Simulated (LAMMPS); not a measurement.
Atomistic model of a symmetric tilt boundary about [1-10] in Mo (bcc), boundary plane (332) of one grain on (-3-32) of the other.

Method: machine-learned potential (static), pair style snap, file Mo_Zuo_JPCA2020.snap (LAMMPS).

| Item | Result |
|---|---|
| boundary energy (lowest found) | 1.63 J/m² |
| excess volume | 0.17 Å |
| Σ | 11 |
| rotation about the axis | 129.5 ° |
| disorientation (full cubic symmetry) | 50.48 ° |
| largest excess energy of an atom | 0.36 eV |
| lattice constant at 0 K | 3.169 Å |
| cost | very roughly 7 core-minutes |

Potential: file Mo_Zuo_JPCA2020.snap of the LAMMPS distribution; its header cites Y. Zuo, C. Chen, X, Li, Z. Deng, Y. Chen, J. Behler, G. Csányi, A. V. Shapeev, A. P. Thompson, M. A. Wood, S. P. Ong, "Performance and Cost Assessment of Machine Learning Interatomic Potentials" J. Phys. Chem. A 124, 4, 731-745 (2020).
